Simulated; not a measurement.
Base system: SnS in the GeS type structure (space group Pnma, No. 62; a = 11.1838 Å, b = 3.9575 Å, c = 4.4425 Å; layered, stacked along the Cartesian x axis).

Structures relaxed with r2SCAN+rVV10 (PAW; 500 eV plane waves; scalar-relativistic without spin-orbit coupling), earlier PAW set.

Base:

Simulated powder pattern, Cu Kα1, λ = 1.54056 Å (kinematic, ideal powder, no thermal factors, no anomalous dispersion; the 8 strongest lines at most, above 2 %, up to 2θ = 90°):

```tsv
2θ (°)	I/Imax (%)	hkl
25.59	81	(201)
27.59	72	(210)
30.22	61	(011)
31.28	100	(111)
31.98	70	(400)
38.86	44	(311)
44.58	40	(411)
47.61	50	(302)
```

After one change:

Simulated powder pattern, Cu Kα1, λ = 1.54056 Å (kinematic, ideal powder, no thermal factors, no anomalous dispersion; the 8 strongest lines at most, above 2 %, up to 2θ = 90°):

```json
[
 {"2θ (°)": "22.23", "I/Imax (%)": "34"},
 {"2θ (°)": "26.33", "I/Imax (%)": "63"},
 {"2θ (°)": "27.83", "I/Imax (%)": "70"},
 {"2θ (°)": "30.78", "I/Imax (%)": "51"},
 {"2θ (°)": "31.86", "I/Imax (%)": "100"},
 {"2θ (°)": "32.55", "I/Imax (%)": "67"},
 {"2θ (°)": "39.58", "I/Imax (%)": "51"},
 {"2θ (°)": "45.41", "I/Imax (%)": "33"}
]
```

Problem. Which change produced these results?
A) pressure −2 GPa
B) pressure 30 GPa
C) pressure 2.1 GPa
D) pressure 4.5 GPa

Solution. C, pressure 2.1 GPa. Its volume per atom is 23.24 Å³ against 24.58 Å³, and its space group is Pnma (No. 62).

A case with no gap was solved on a k-mesh chosen for an insulator, which is coarse for it. Load acts through the strain it causes; cell and atoms are relaxed under it. No phonon test of stability was made. No other phases were tried under pressure. The final runs are not spin-polarised. Along this pressure series the structure jumps between pressure 15 GPa and pressure 22.5 GPa; cells beyond that are another form of it.
